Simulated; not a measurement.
A thermal frame of CoSi2 (fluorite type), cell Co32Si64, started from the crystal [in the run: it stayed crystalline; mean temperature 790 K (target 800 K); density 4.83 g/cm³, volume +3 % from the start crystal's], from MD with PBE at 800 K. Method: PBE (plane waves, PAW).

* **plane-wave cutoff**: 420 eV
* **k-points**: one point, (1/4, 1/4, 1/4)
* **Fermi-Dirac width**: 0.086 eV
* **spin**: not polarised; no spin-orbit coupling

A check of the k-sampling: on the last frame of the same run a denser mesh moved the PBE forces by 0.036 eV/Å rms, the static pressure by -0.03 GPa and the free energy by 3 meV/atom.

```
CELL_PARAMETERS angstrom
     10.82047     0.00000     0.00000
      0.00000    10.82047     0.00000
      0.00000     0.00000    10.82047
ATOMIC_POSITIONS crystal
  Si 0.12133 0.35535 0.37849
  Si 0.10190 0.08583 0.37732
  Si 0.11338 0.09358 0.12698
  Si 0.11681 0.33308 0.12827
  Si 0.35572 0.34416 0.11753
  Si 0.38709 0.09924 0.11685
  Si 0.36574 0.10654 0.37761
  Si 0.37185 0.34576 0.37941
  Co 0.98936 0.96894 0.00417
  Co 0.97669 0.22071 0.26492
  Co 0.25353 0.97274 0.25349
  Co 0.22661 0.22389 0.98126
  Si 0.10554 0.34386 0.87482
  Si 0.10465 0.06273 0.86469
  Si 0.11614 0.08657 0.62770
  Si 0.11990 0.36470 0.63529
  Si 0.37039 0.33481 0.62112
  Si 0.35541 0.09088 0.61153
  Si 0.35170 0.08178 0.87277
  Si 0.38017 0.33853 0.88059
  Co 0.98352 0.95641 0.51054
  Co 0.00193 0.21519 0.74969
  Co 0.24543 0.94345 0.74492
  Co 0.22991 0.22951 0.49952
  Si 0.10833 0.83384 0.37210
  Si 0.12704 0.59035 0.34457
  Si 0.11361 0.59852 0.12792
  Si 0.11419 0.85856 0.13757
  Si 0.37187 0.84210 0.13514
  Si 0.38703 0.57524 0.12103
  Si 0.37903 0.58553 0.37383
  Si 0.35984 0.82476 0.37585
  Co 0.98095 0.46704 0.99678
  Co 0.98032 0.72822 0.24741
  Co 0.26386 0.45679 0.24047
  Co 0.25891 0.69715 0.00580
  Si 0.12336 0.82974 0.89254
  Si 0.11357 0.59145 0.88109
  Si 0.12231 0.59091 0.65868
  Si 0.11044 0.83606 0.60310
  Si 0.35804 0.82209 0.62420
  Si 0.38203 0.58252 0.63544
  Si 0.38070 0.59358 0.88352
  Si 0.37583 0.83067 0.87569
  Co 0.00667 0.48389 0.51156
  Co 0.98601 0.73126 0.75431
  Co 0.25271 0.46524 0.76042
  Co 0.23511 0.68053 0.48489
  Si 0.61360 0.34934 0.36077
  Si 0.60828 0.07663 0.37493
  Si 0.62087 0.08272 0.11941
  Si 0.62157 0.33120 0.11931
  Si 0.86570 0.34515 0.13393
  Si 0.88681 0.09222 0.12088
  Si 0.85239 0.08973 0.37909
  Si 0.87000 0.35285 0.38970
  Co 0.49650 0.96534 0.98404
  Co 0.49313 0.21477 0.24187
  Co 0.72327 0.97018 0.24582
  Co 0.73890 0.21151 0.00860
  Si 0.63064 0.32887 0.87522
  Si 0.61832 0.09485 0.87248
  Si 0.59662 0.09743 0.61708
  Si 0.62896 0.34451 0.62874
  Si 0.86742 0.33553 0.63043
  Si 0.85319 0.10793 0.61976
  Si 0.85125 0.10135 0.87521
  Si 0.86521 0.32589 0.87749
  Co 0.46319 0.95896 0.48099
  Co 0.49458 0.20554 0.74703
  Co 0.73354 0.97236 0.75998
  Co 0.72525 0.22670 0.48185
  Si 0.60540 0.84658 0.37118
  Si 0.60991 0.59912 0.37511
  Si 0.63798 0.58414 0.13010
  Si 0.61240 0.84610 0.11401
  Si 0.87000 0.83905 0.10815
  Si 0.86558 0.60150 0.12970
  Si 0.86997 0.59560 0.39567
  Si 0.83908 0.85012 0.37770
  Co 0.51415 0.47642 0.00467
  Co 0.50287 0.70686 0.24545
  Co 0.75521 0.48543 0.26350
  Co 0.73632 0.71693 0.00905
  Si 0.60967 0.83100 0.86877
  Si 0.63633 0.60459 0.87839
  Si 0.62278 0.58773 0.63095
  Si 0.60575 0.85743 0.61736
  Si 0.85361 0.84659 0.63226
  Si 0.86084 0.60786 0.61795
  Si 0.87847 0.60108 0.86535
  Si 0.86093 0.84028 0.87016
  Co 0.49728 0.45889 0.49947
  Co 0.49228 0.72036 0.74277
  Co 0.74763 0.45811 0.75778
  Co 0.73279 0.72420 0.51000
```

Problem. Give the forces on atoms 20, 21, 22, 27, 32, 33, 34, 42, 47, 49, 68, 72, 74, 76, 82, 90 (eV/Å), the static pressure (no kinetic part).

Solution. 
```csv
atom,Fx Fy Fz
Si20,0.055 0.192 -0.342
Co21,-0.666 1.510 -1.416
Co22,-1.093 -0.315 -0.429
Si27,-0.088 -0.515 -0.962
Si32,-0.585 -0.635 -0.716
Co33,0.458 0.137 0.583
Co34,0.653 -0.412 0.537
Si42,-0.925 -0.191 -0.723
Co47,0.272 0.133 0.609
Si49,0.105 0.089 -0.178
Si68,0.669 1.231 0.313
Co72,0.807 -1.054 1.619
Si74,1.236 -0.782 0.918
Si76,-0.002 -0.415 0.502
Co82,-1.050 1.164 -0.241
Si90,0.753 -0.813 1.592
```
- static pressure (no kinetic part) = -1.19 GPa
